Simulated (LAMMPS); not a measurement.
LAMMPS 22 Jul 2025, classical MD, Vashishta (SiO.1990.vashishta): SiO2, 24000 atoms.

```text
units metal
atom_style atomic
read_data unit.data
replicate 10 10 10
pair_style vashishta
pair_coeff * * SiO.1990.vashishta Si O
velocity all create 3000 4928 dist gaussian loop geom
fix 1 all nve
fix 2 all langevin 1500 1500 0.04 9876 zero yes
timestep 0.001
thermo 100
run 300
reset_timestep 0
write_restart start.rst
```

```text
read_restart start.rst
pair_style vashishta
pair_coeff * * SiO.1990.vashishta Si O
neighbor 2.0 bin
neigh_modify every 1 delay 0 check no
fix 1 all nve
timestep 0.001
thermo_style custom step temp pe etotal press
thermo_modify format float %.10g
thermo 100
group probe id 1:48
dump probe probe custom 1000000 forces.txt id fx fy fz
dump_modify probe sort id format float %.8g
run 400
```

```bash
# ahead of the timed run: OMP_NUM_THREADS=1 mpirun -np 48 lmp -in in.warm -log none -nocite
OMP_NUM_THREADS=1 mpirun -np 32 lmp -in in.lmp -log log.lammps -nocite
```

Machine: one whole node, Arm Neoverse V2, 96 cores on 1 socket, no SMT, 1 L3 cache group.

On 32 ranks this takes 5.0 s. Times are wall-clock medians of two to five runs, from launch to exit, with nothing else on the machine. Processes are pinned to neighbouring cores unless said otherwise. The build: PyPI wheel: MPICH, OPENMP and OPT packages; another build can shift the numbers. Scratch files lie in a memory file system. A preparatory run goes ahead and isn't timed.

### Question
Speed this job up; the result has to stay within 1.0 meV/atom in energy, 10 meV/Å in forces on 48 atoms, 0.20 meV an atom in drift of the total energy. Keep to 32 cores.

### Answer
Several could match; the one computed here: going from neigh_modify = every 1 delay 0 check no to neigh_modify = every 10 delay 0 check yes, one of the fastest of the measured ones that keep the result.

```diff
-neigh_modify every 1 delay 0 check no
+neigh_modify every 10 delay 0 check yes
```

Time: 5.0 s to 2.6 s (1.9× as fast). List entries an atom go from 441 to 441, Neigh from 2.3 to 0.057 s and Pair from 2.3 to 2.3 s. Neighbour list builds go from 400 to 10. These two results differ by: energy equal as printed, forces on 48 atoms equal as printed, drift of the total energy equal as printed. Others tried: neigh_modify = every 1 delay 10 check yes (2.6 s); neigh_modify = every 1 delay 0 check yes (2.6 s).
